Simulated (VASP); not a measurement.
# SiC: transverse stress against strain

SiC (zinc blende, F-43m, 10.326 Å³/atom and stress up to 0.17 GPa in the relaxed cell, cube axes along x, y and z) under a strain ε along a cube axis (axis z), the other axes held. r2SCAN in VASP (plane waves, PAW), 600 eV, 12×12×12 Γ-centred mesh, Gaussian smearing 0.05 eV; ions are relaxed, or left where forces stay under 0.02 eV/Å, within the symmetry of each cell. Stress is positive for a compressed cell.

Here s stands for strain and y for stress xx.

| strain (%) | stress xx (GPa) |
|---|---|
| -1.50 | 1.96 |
| -1.00 | 1.22 |
| -0.50 | 0.51 |
| 0.00 | -0.17 |
| 0.50 | -0.82 |
| 1.00 | -1.44 |
| 1.50 | -2.04 |
| 3.00 | ? |

Fit y of the 7 rows that show it with a straight line. Means: s 0, y -0.111. About the means, the sum of products is -9.3250 and the sum of squares of s is 7.0000; the slope is their ratio. Least squares gives y = -0.111 - 1.3321·s. Residuals (row less fit): 0.073, -0.001, -0.045, -0.059, -0.043, 0.003, 0.069; standard error 0.059 (degrees of freedom: 5). The slope gives the elastic constant C12 = 133 ± 2 GPa (± standard error of the fit, which holds the terms cut off).

Predict the withheld y at s = 3.00 from the fit, and compare with the calculation.

y = -0.111 - 1.3321 × 3.0 = -4.107 GPa. The calculation gives -3.65 GPa, 0.457 GPa above the prediction (8.1 % of the range of y in the table). The row lies outside the fitted rows, so this is an extrapolation. From the scatter of the fitted rows alone, a prediction at this place has a standard error of 0.092 GPa, so the miss is 5.0 times that.

A polynomial of degree 2 through the 12 other runs of the series gives -3.63 there, so most of the miss is curvature that the fit leaves out. Rows are the converged runs of the series near zero and its far end, less any whose ions stayed unrelaxed beside relaxed ones; series whose fitted rows scatter by over a few per cent of the range, as at a crossing or softening among them, aren't shown in this form. Most that stay on the fit to the last digits aren't either.
